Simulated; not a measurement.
Starting structure for a constructed model of the (0001) surface of hcp Ru, a pseudomorphic layer of Mn in the other hollow (bottom of the slab: a bare face, its two planes held).

```xyz
7
Lattice="2.7214 0.0000 0.0000 -1.3607 2.3568 0.0000 0.0000 0.0000 29.5000" Properties=species:S:1:pos:R:3 pbc="T T T"
Ru     1.3607     0.7856     8.1235
Ru     0.0000     1.5712    10.2700
Ru     1.3607     0.7856    12.4166
Ru     0.0000     1.5712    14.5631
Ru     1.3607     0.7856    16.7096
Ru     0.0000     1.5712    18.8561
Mn     0.0000     0.0000    21.3765
```

Level of theory: PBE (plane waves to 420 eV, PAW).

Set-up: 7 atoms, 13.3 Å thick at the start with caps and adatoms (thin: gaps and levels are the slab's own); mesh 16x16x1; 0.1 eV smearing; dipole correction on; 2 atoms held, the rest relaxed; start symmetry kept, larger cells not searched; spin-polarised, with the Mn layer ferromagnetic (about 3.5 μB on Mn; the 1x1 cell can't hold antiferromagnetic order within the layer, which was not tried and may lie lower), no spin-orbit, no U. Held atoms (counted from 1): 1, 2.

Problem. Which atoms move most when this structure relaxes, how far, and what energy is gained?

Solution. the energy falls by 0.18 eV. In PBE it lies 0.05 eV a 1x1 cell over the lowest computed structure of the same composition (a pseudomorphic layer of Mn in the host's stacking). Moves over a fifth of the largest (Å, atoms counted from 1):

| atom | Δx | Δy | Δz |
|---|---|---|---|
| Mn7 | 0.00 | 0.00 | -0.35 |

Path of the relaxation:

```tsv
step	E − E_final (eV)	largest force component (eV/Å)
1	0.185	0.916
2	0.024	0.298
3	0.001	0.075
4	0.000	0.032
5	0.000	0.001
```
